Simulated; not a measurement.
Step 7 of the relaxation of O interstitial started at a bond centre in beta Si3N4, charge 0: positions (Å) and forces (eV/Å). The numbers are results of PBE, PAW (plane waves to 420 eV), not measurements. 2×2×2 shifted k-points, no spin polarisation. The relaxation began from host sites, with small random moves. Other starts of this defect can end lower.

```
85
Lattice="7.6637 0.0000 0.0000 0.0000 13.2739 0.0000 0.0000 0.0000 8.7798" Properties=species:S:1:pos:R:3:forces:R:3 pbc="T T T"
Si     0.4396     2.6873     0.7801   -0.3851   -0.1312    0.0389
Si     1.3748     5.4747     0.7429    0.0584   -0.0926    0.0206
Si     1.5974     8.1787     2.1964   -0.0069   -0.0343   -0.0041
Si     2.2178    11.7640     0.7358   -0.0306    0.0724    0.0011
Si     2.5023     1.1842     2.2370   -0.0964   -0.1623   -0.0704
Si     3.6111     3.9482     2.2192   -0.1205    0.1032   -0.0833
Si     4.0386     9.3417     0.7322    0.0012   -0.0041    0.0009
Si     5.2105    12.1217     0.7214    0.0230   -0.1081   -0.0236
Si     5.4346     1.5239     2.2052   -0.2391   -0.1254    0.5258
Si     6.0603     5.0727     0.7398    0.1292    0.2424    0.0161
Si     6.2713     7.7972     2.1905    0.0090    0.0342    0.0372
Si     7.4411    10.5878     2.1886    0.0074    0.0094   -0.0218
N      0.0002     4.3774     0.7539    0.0798    0.2377    0.0081
N     -0.0069     8.8582     2.1914   -0.0082   -0.0087   -0.0001
N      1.2496     2.3845     2.2937   -0.0372    0.0753    0.1228
N      1.3736    11.3043     2.1954    0.0061   -0.0138    0.0066
N      1.4132     6.4382     2.1972    0.0033    0.0530    0.0786
N      2.4128     0.2403     0.7479   -0.0028    0.0546   -0.0126
N      2.4418     8.6324     0.7356    0.0129    0.0069   -0.0023
N      2.7927     4.4371     0.7408    0.1257    0.1006   -0.0214
N      3.8662     2.2307     2.2544    0.1185    0.0186   -0.0869
N      3.8192    11.0721     0.7246    0.0218    0.0243    0.0007
N      4.8549     8.8280     2.1914    0.0069   -0.0144   -0.0067
N      5.2076     4.6695     2.2062    0.0362   -0.1080   -0.0498
N      5.2129    13.0671     2.1888   -0.0094    0.1770   -0.0191
N      6.2632     6.8259     0.7334   -0.0479   -0.0744   -0.0049
N      6.0417     2.0693     0.6739    0.6532   -0.1481    0.1331
N      6.6224    11.0902     0.7255   -0.0297    0.0033    0.0132
Si     0.2596     2.7309     3.6780    0.1856    0.1086   -0.0608
Si     1.3973     5.4953     3.6727   -0.0395    0.0410   -0.0663
Si     1.5976     8.1858     5.1262    0.0046   -0.0068    0.0055
Si     2.2219    11.7436     3.6609   -0.0016    0.0189   -0.0222
Si     2.4569     1.1795     5.1308   -0.0056   -0.0904    0.0255
Si     3.6287     3.9632     5.1291    0.0165   -0.0087    0.0087
Si     4.0417     9.3313     3.6567    0.0040   -0.0105   -0.0002
Si     5.2121    12.1107     3.6487   -0.0023   -0.0224   -0.0031
Si     5.4680     1.5392     5.0914   -0.0841   -0.0478    0.0253
Si     6.0600     5.1176     3.6642    0.0612    0.0323    0.0294
Si     6.2710     7.8084     5.1230   -0.0098    0.0051    0.0015
Si     7.4436    10.5862     5.1155   -0.0119    0.0128    0.0005
N      0.0036     4.4503     3.6775   -0.0304   -0.0281    0.0221
N     -0.0061     8.8617     5.1204    0.0014   -0.0061    0.0013
N      1.0518     2.2172     5.1434   -0.0070    0.0106    0.0134
N      1.3762    11.2938     5.1222    0.0123    0.0110   -0.0005
N      1.4079     6.4536     5.1321    0.0176   -0.0231    0.0033
N      2.4153     0.2065     3.6751    0.0132    0.0288    0.0579
N      2.4408     8.6311     3.6601    0.0008   -0.0133    0.0017
N      2.8298     4.5027     3.6803    0.0023   -0.0244    0.0147
N      3.8570     2.2253     5.1234    0.0055    0.0227   -0.0202
N      3.8250    11.0599     3.6541    0.0046    0.0014    0.0010
N      4.8522     8.8286     5.1225    0.0045    0.0047   -0.0038
N      5.2301     4.6554     5.1293   -0.0130   -0.0102   -0.0071
N      5.2479    13.0741     5.1065    0.0197    0.0254    0.0019
N      6.2414     6.8547     3.6613   -0.0224   -0.0222   -0.0181
N      6.3399     1.9731     3.6357   -0.0603    0.0177   -0.1152
N      6.6294    11.0906     3.6524   -0.0153    0.0081    0.0050
Si     0.2277     2.7209     6.5950    0.1174    0.1084    0.0508
Si     1.3901     5.4906     6.5891   -0.0383    0.0677    0.0693
Si     1.5973     8.1769     8.0558    0.0002   -0.0549    0.0151
Si     2.2211    11.7429     6.5848    0.0055    0.0267    0.0212
Si     2.4491     1.1716     8.0367   -0.1055   -0.1129    0.1158
Si     3.6095     3.9661     8.0447   -0.1443    0.0856    0.0872
Si     4.0414     9.3308     6.5872    0.0035   -0.0157    0.0081
Si     5.2153    12.1045     6.5635    0.0057    0.0029   -0.0150
Si     5.3674     1.5177     7.9573   -0.1982   -0.1104   -0.4371
Si     6.0587     5.1197     6.5908    0.0550    0.0203   -0.0156
Si     6.2710     7.7983     8.0566    0.0240    0.0293   -0.0237
Si     7.4424    10.5874     8.0462    0.0067    0.0073    0.0126
N     -0.0022     4.4444     6.5988   -0.0288   -0.0444   -0.0195
N     -0.0057     8.8575     8.0510   -0.0182    0.0033   -0.0030
N      1.1236     2.2927     8.0159    0.0139    0.0205   -0.1628
N      1.3731    11.3093     8.0511    0.0092   -0.0127   -0.0051
N      1.4110     6.4343     8.0645    0.0011    0.0553   -0.0949
N      2.4147     0.2073     6.5884    0.0028    0.0091   -0.0754
N      2.4408     8.6302     6.5928    0.0027   -0.0048   -0.0104
N      2.8167     4.4886     6.5820    0.0105   -0.0321   -0.0010
N      3.8103     2.2384     8.0113    0.1729   -0.0289    0.0077
N      3.8247    11.0599     6.5756    0.0030    0.0024    0.0047
N      4.8550     8.8286     8.0530    0.0042   -0.0144   -0.0002
N      5.2064     4.6696     8.0498    0.0548   -0.1173    0.0442
N      5.2301    13.0636     8.0219    0.0128    0.1522    0.0846
N      6.2424     6.8551     6.5870   -0.0267   -0.0222    0.0065
N      6.3079     1.9704     6.5640   -0.0958    0.0175    0.0581
N      6.6312    11.0871     6.5785   -0.0173    0.0103    0.0004
O     -0.3999     1.1882     0.9536   -0.1595   -0.2760   -0.2208
```

The cell's energy here lies 0.32 eV above the relaxed end, reached after 13 steps.
